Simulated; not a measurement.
Abridged output:

```
Pseudopotential: Sn, paw, valence charge 14
Pseudopotential: Ru, paw, valence charge 16
Crystal: 6 atoms, lattice volume = 91.640 Å³
Basis set: ecut = 420 eV, 1781 PW (Γ), exchange–correlation on 40×40×180 points (8 copies of the dense FFT grid, shifted against one another)
Bands: 53, of which v1, the nominal top of the filled ones, is band 46 counted from 1 (45 counted from 0)
Symmetry: 24 space group operations
k-points: 111 of 1296
Functional: x = pbesol(κ = 0.804, μ = 0.12345679012345678), c = pbesol(β = 0.046)
SCF iter   1: F=—  HF=-35167.158521 eV  |F-HF|=—  |Δ(HF+E_count)|=         —  Δρ=1.38e-2  dr2=2.63e-1  ethr=1.77e-3  ⟨swp⟩=6.3  Hψ=21388  notcnv=0
SCF iter   2: F=—  HF=-35167.123647 eV  |F-HF|=—  |Δ(HF+E_count)|=   3.49e-2  Δρ=6.24e-3  dr2=6.69e-2  ethr=2.86e-4  ⟨swp⟩=2.0  Hψ=7473  notcnv=0  defer=3
SCF 1 converged in 9 iterations: F = -35167.113935 eV  dr2 = 2.56e-10
SCF converged after 9 iterations
Free energy (F): -35167.113935 eV
Internal energy: -35167.075911 eV  (E = F + TS)
E sigma→0 (E₀):  -35167.094923 eV
Entropy (-TS):   -0.038024 eV (-6.337 meV/atom)
Fermi energy:    20.855069 eV
  E_disp       = -3.494171  (pairwise vdW)
--- Forces (eV/Å), atoms counted from 1 ---
  atom   1  Sn     0.00000000     0.00000000     0.00000000
  atom   2  Sn     0.00000000    -0.00000000     0.00000000
  atom   3  Ru    -0.00000000     0.00000000    -0.00000995
  atom   4  Ru    -0.00000000    -0.00000000    -0.00000995
  atom   5  Ru     0.00000000    -0.00000000     0.00000995
  atom   6  Ru     0.00000000     0.00000000     0.00000995
--- Stress (GPa, compression-positive) ---
       -0.004297       0.000000       0.000000
        0.000000      -0.004297       0.000000
        0.000000       0.000000       0.007511
  P = ⅓ Tr σ = -0.0004 GPa (-0.004 kbar)
```

Question: What was computed, and what are the main results?

Answer: SnRu2 in a hexagonal P6_3/mmc structure, 6 atoms in the cell, with PBEsol-D3(BJ), PAW, 420 eV (scalar-relativistic without spin-orbit coupling). The last SCF converged to F = -35167.113935 eV, or -5861.1857 eV per atom, at a pressure of 0.00 GPa. The total energy compares only with runs of the same code, potentials and settings.

No phonon test of stability was made. All final runs are without spin polarisation. The cell was made from a P6_3/mmc form of SnS2 with trigonal-prismatic Sn (not the usual octahedral one) by this change: S → Ru; the result is a hypothetical phase, not in the database extracts checked. SnRu2 kept its space group on relaxing, but a shrank from 3.92 to 2.91 Å and Ru–Ru bonds now join the layers, so it has left the parent's layered structure type. The program warned that a D3 coordination switch lies within reach, so dispersion energies are less smooth here.
